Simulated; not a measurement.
# A computed series for GaP: response to strain

Consider GaP in the zinc blende structure (space group F-43m, No. 216; a = 5.451 Å). Axes: x, y, z lie along the cube axes.

Strains are applied to the cell and any free atomic positions relax.

All numbers come from r2SCAN/PAW, no SOC.

Notes on the quantities. pressure: mean of the normal stresses, compression positive; energy relative to the base: free energy F.

```csv
change,band gap,shortest interatomic distance,pressure,energy relative to the base
base,1.85 eV,2.360 Å,0.00 GPa,0 meV/atom
uniaxial strain ε_zz = +0.50 %,1.83 eV,2.364 Å,-0.43 GPa,+0.2 meV/atom
uniaxial strain ε_zz = +1.00 %,1.81 eV,2.368 Å,-0.85 GPa,+0.9 meV/atom
uniaxial strain ε_zz = +1.50 %,…,…,…,…
uniaxial strain ε_zz = +2.00 %,1.78 eV,2.376 Å,-1.67 GPa,+3.5 meV/atom
uniaxial strain ε_zz = +2.50 %,1.76 eV,2.380 Å,-2.06 GPa,+5.5 meV/atom
uniaxial strain ε_zz = +3.00 %,1.75 eV,2.384 Å,-2.44 GPa,+7.9 meV/atom
```

Complete the table.


- uniaxial strain ε_zz = +1.50 %, band gap: 1.80 eV
- uniaxial strain ε_zz = +1.50 %, shortest interatomic distance: 2.372 Å
- uniaxial strain ε_zz = +1.50 %, pressure: -1.27 GPa
- uniaxial strain ε_zz = +1.50 %, energy relative to the base: +2.0 meV/atom

Whether these cells are dynamically stable was not tested.
